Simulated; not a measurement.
AlN, element substitutions

The parent structure is AlN in the wurtzite structure (space group P6_3mc, No. 186; a = 3.114 Å, c = 4.984 Å).

Each row replaces one element on all its sites; cell and atoms are relaxed.

Level of theory: Kohn–Sham DFT with the PBEsol functional, run with PAW and 420 eV plane waves, scalar-relativistic without spin-orbit coupling.

| change | width of the top valence band | lattice parameter a | gap character | band gap |
|---|---|---|---|---|
| base | 2.41 eV | 3.114 Å | direct at Γ | 4.09 eV |
| Al → B | 5.49 eV | 2.541 Å | indirect, Γ → K | 4.96 eV |
| Al → Ga | 2.82 eV | 3.183 Å | direct at Γ | 1.88 eV |
| N → P | 2.52 eV | 3.861 Å | indirect, Γ → M | 1.83 eV |

Stability against distortions was not tested. For AlP in this form, whether it has been made was not checked. This is not the structure that AlP has at room temperature and ambient pressure. BN is ordinarily layered and hexagonal; its wurtzite form, used here, is a metastable one made under high pressure.
